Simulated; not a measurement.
Fault energy of cubic Ge on sliding a {111} shuffle plane along <112>

Cell of 6 layers at fixed height, atoms free along the normal alone. Materials are held in the type named, stable or not.

These are PBE (plane waves to 420 eV, PAW) values and carry that method's errors. No spin–orbit coupling; PBE gaps are too small against experiment.

| slide (a/6<112>) | γ (mJ/m²) |
|---|---|
| 0.2 | 94 |
| 0.4 | 364 |
| 0.5 | 552 |
| 0.6 | 747 |
| 0.8 | 1092 |
| 1.25 | 1145 |
| 1.5 | 1174 |
| 1.75 | 1385 |
